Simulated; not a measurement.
Start from ZnInGaO$_{4}$ (space group R3m, No. 160; a = 3.356 Å, c = 26.111 Å (hexagonal axes)). This is an ordered model with Ga and Zn on separate sites; in the real crystal they share sites at random.

The values are results of PBE, without spin-orbit coupling, not measurements.

Before the change:

The gap character is direct at Γ. The lattice parameter a is 335.6 pm and the electron mass comes out as 0.17 mₑ along c, 0.19 mₑ across (at Γ). The band gap is 1.11 eV and the c/a ratio is 7.780.

One thing is altered: B takes the place of Ga on all its sites, then cell and atoms are relaxed.

Task: How does this affect the gap character?

Result: The gap character goes from direct at Γ to indirect, H₀–L (20 % along) → Γ.

Task: What happens to the lattice parameter a?

Result: The lattice parameter a increases by 24.3 pm (335.6 pm → 359.9 pm).

Task: Predict the new electron mass.

Result: The electron mass goes from 0.17 mₑ along c, 0.19 mₑ across (at Γ) to 0.41 mₑ along c, 0.24 mₑ across (at Γ).

Task: What does the calculation give for the band gap after the change?

Result: The band gap decreases by 0.33 eV, from 1.11 eV to 0.78 eV.

Task: How does this affect the c/a ratio?

Result: The c/a ratio decreases by 1.8807 (7.780 → 5.900).

Effective masses come from finite differences of ±0.01 Å⁻¹. Stability against distortions was not tested. As relaxed here, ZnInBO4 is a hypothetical phase, not in the database extracts checked. The relaxation kept the space group R3m, but B left the fivefold coordination of Ga and ended in a linear O–B–O unit with B–O bonds of 1.39 Å. The changes above therefore reflect this collapse of the structure as well as the change of element.
